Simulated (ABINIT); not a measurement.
## A self-consistent single point of the (001) slab of Y (cut from a parent of space group no. 194; 4 atoms in the cell) with ABINIT

Method: PBE, PAW (JTH v2.0 PBE PAW) (plane waves; ABINIT).

This input was run:

```
# Y, JTH v2.0 PBE PAW
pp_dirpath "./"
pseudos "Y.GGA_PBE-JTH.xml"
acell 6.8739107633 6.8739107633 46.7489897341
rprim
         1.0000000000    0.0000000735    0.0000000000
        -0.5000000636    0.8660253671    0.0000000000
         0.0000000000    0.0000000000    1.0000000000
natom 4
ntypat 1
znucl 39
typat 1 1 1 1
xred
         0.0000000000    0.0000000000    0.6766170000
         0.0000000000    0.0000000000    0.4411260000
         0.3333333333    0.6666666667    0.3233830000
         0.6666666667    0.3333333333    0.5588740000
ecut 40 Ry
pawecutdg 80 Ry
ixc 11
occopt 7
tsmear 0.00734986
nband 29
kptopt 1
ngkpt 10 10 1
nshiftk 1
shiftk 0 0 0
nstep 80
tolvrs 1.0e-08
diemac 10
prtwf 0
prtden 0
prtvol 1
enunit 1
```

Log, with long lists cut:

```
 Symmetries : space group P3 m 1 (#156); Bravais hP (primitive hexag.)

 -outvars: echo values of preprocessed input variables --------
            acell      6.8739107633E+00  6.8739107633E+00  4.6748989734E+01 Bohr
           diemac      1.00000000E+01
             ecut      2.00000000E+01 Hartree
           enunit           1
              ixc          11
         kptrlatt       10    0    0      0   10    0      0    0    1
          kptrlen      6.87391076E+01
            natom           4
            nband          29
            ngfft          30      30     192
          ngfftdg          40      40     270
             nkpt          14
            nstep          80
             nsym           6
           ntypat           1
           occopt           7
        pawecutdg      4.00000000E+01 Hartree
            rprim      1.0000000000E+00  7.3500000000E-08  0.0000000000E+00
                      -5.0000006360E-01  8.6602536710E-01  0.0000000000E+00
                       0.0000000000E+00  0.0000000000E+00  1.0000000000E+00
          spgroup         156
           tolvrs      1.00000000E-08
           tsmear      7.34986000E-03 Hartree
            typat      1  1  1  1
           useylm           1
             xred      0.0000000000E+00  0.0000000000E+00  6.7661700000E-01
                       0.0000000000E+00  0.0000000000E+00  4.4112600000E-01
                       3.3333333333E-01  6.6666666667E-01  3.2338300000E-01
                       6.6666666667E-01  3.3333333333E-01  5.5887400000E-01
            znucl       39.00000

== DATASET  1 ==================================================================

 Exchange-correlation functional for the present dataset will be:
  GGA: Perdew-Burke-Ernzerhof functional - ixc=11
 Citation for XC functional:
  J.P.Perdew, K.Burke, M.Ernzerhof, PRL 77, 3865 (1996)

 Real(R)+Recip(G) space primitive vectors, cartesian coordinates (Bohr,Bohr^-1):
 R(1)=  6.8739108  0.0000005  0.0000000  G(1)=  0.1454776  0.0839915  0.0000000
 R(2)= -3.4369558  5.9529811  0.0000000  G(2)= -0.0000000  0.1679831  0.0000000
 R(3)=  0.0000000  0.0000000 46.7489897  G(3)=  0.0000000  0.0000000  0.0213908
 Unit cell volume ucvol=  1.9129809E+03 bohr^3
 Angles (23,13,12)=  9.00000000E+01  9.00000000E+01  1.20000000E+02 degrees

 Coarse grid specifications (used for wave-functions):

 getcut: wavevector=  0.0000  0.0000  0.0000  ngfft=  30  30 192
         ecut(hartree)=     20.000   => boxcut(ratio)=   2.04009

 Fine grid specifications (used for densities):

 getcut: wavevector=  0.0000  0.0000  0.0000  ngfft=  40  40 270
         ecut(hartree)=     40.000   => boxcut(ratio)=   2.02860

   2.65463703E+03                                ecore*ucvol(ha*bohr**3)

_setup2: Arith. and geom. avg. npw (full set) are    8173.130    8173.062

--- !BeginCycle
solver: {iscf: 17, nstep: 80, nline: 4, wfoptalg: 10, }
tolerances: {tolvrs: 1.00E-08, }
...

     iter   Etot(hartree)      deltaE(h)  residm     nres2
 ETOT  1  -154.69691797246    -1.547E+02 1.083E-01 4.700E+00
 ETOT  2  -154.93058197389    -2.337E-01 1.141E-02 1.547E+01
 ETOT  3  -154.87106012888     5.952E-02 1.562E-02 6.323E+00
 ETOT  4  -154.81910362214     5.196E-02 8.136E-03 3.098E+00
 ETOT  5  -154.82453865539    -5.435E-03 3.899E-03 3.481E+00
 ETOT  6  -154.80195863490     2.258E-02 3.565E-03 3.151E-01
   [... 32 lines left out ...]
 ETOT 39  -154.79790593118    -6.207E-08 2.762E-05 1.921E-07
 ETOT 40  -154.79790594548    -1.430E-08 7.266E-06 5.196E-08
 ETOT 41  -154.79790594972    -4.238E-09 2.079E-05 1.651E-08
 ETOT 42  -154.79790594584     3.880E-09 5.345E-06 1.770E-08
 ETOT 43  -154.79790594791    -2.066E-09 1.524E-05 4.358E-09

 At SCF step   43       nres2   =  4.36E-09 < tolvrs=  1.00E-08 =>converged.

 Cartesian components of stress tensor (hartree/bohr^3)
  sigma(1 1)=  3.44083721E-05  sigma(3 2)=  0.00000000E+00
  sigma(2 2)=  3.44083720E-05  sigma(3 1)=  0.00000000E+00
  sigma(3 3)=  2.95000470E-05  sigma(2 1)= -4.63837247E-14

 ----iterations are completed or convergence reached----

 reduced coordinates (array xred) for    4 atoms
       0.000000000000      0.000000000000      0.676617000000
       0.000000000000      0.000000000000      0.441126000000
       0.333333333333      0.666666666667      0.323383000000
       0.666666666667      0.333333333333      0.558874000000
 cartesian forces (eV/Angstrom) at end:
    1     -0.00000000000000    -0.00000000000000    -0.25882361423924
    2     -0.00000000000000    -0.00000000000000    -0.21402868200220
    3      0.00000000000000     0.00000000000000     0.22266873389796
    4      0.00000000000000     0.00000000000000     0.25018356234349
 frms,max,avg= 1.3692185E-01 2.5882361E-01   0.000E+00  0.000E+00 -8.363E-05 e/A
 length scales=  6.873910763300  6.873910763300 46.748989734100 bohr
              =  3.637516909820  3.637516909820 24.738499891894 angstroms
 Fermi (or HOMO) energy (eV) =   1.85212   Average Vxc (eV)=  -5.28354
 Eigenvalues (   eV  ) for nkpt=  14  k points:
 kpt#   1, nband= 29, wtk=  0.01000, kpt=  0.0000  0.0000  0.0000 (reduced coord)
 -41.33331  -41.30984  -40.79012  -40.75812  -21.40814  -21.38157  -21.09130  -21.09130
 -21.06848  -21.06848  -20.89810  -20.63642  -20.58726  -20.58726  -20.54850  -20.54850
  -2.55218   -1.94239   -1.09472   -0.28314    1.98947    2.03043    2.45450    2.79134
   3.41996    3.41996    3.46102    3.46156    3.46156
 prteigrs : prtvol=0 or 1, do not print more k-points.

--- !EnergyTerms
comment             : Components of total free energy in Hartree
kinetic             :  4.31278315251852E+01
hartree             :  3.60128108180681E+02
xc                  : -3.17701279494233E+01
Ewald energy        :  2.27422264793881E+02
psp_core            :  1.38769654390154E+00
local_psp           : -7.95354436455939E+02
spherical_terms     :  4.02675398796325E+01
internal            : -1.54791123482080E+02
'-kT*entropy'       : -6.79590166532716E-03
total_energy        : -1.54797919383746E+02
total_energy_eV     : -4.21226560508044E+03
...

-Cartesian components of stress tensor (GPa)         [Pressure= -9.6419E-01 GPa]
- sigma(1 1)=  1.01232909E+00  sigma(3 2)=  0.00000000E+00
- sigma(2 2)=  1.01232909E+00  sigma(3 1)=  0.00000000E+00
- sigma(3 3)=  8.67921201E-01  sigma(2 1)= -1.36465607E-09

 Calculation completed.
```

The run converged in 43 iterations.

The starting cell was generated: these elements placed on a structure prototype, without a prior relaxation; it need not be a known phase or ordering of this composition. The slab is cut from that crystal, and its faces are unrelaxed. Its lattice was rescaled in the plane by a random factor within 2.5 % of one. The two faces of this cut differ, and no dipole correction was used.

These are the values that this program gave, and no reference: the one-centre exchange-correlation terms come from a truncated expansion.

Cost on one core of a shared machine: roughly 5 min.
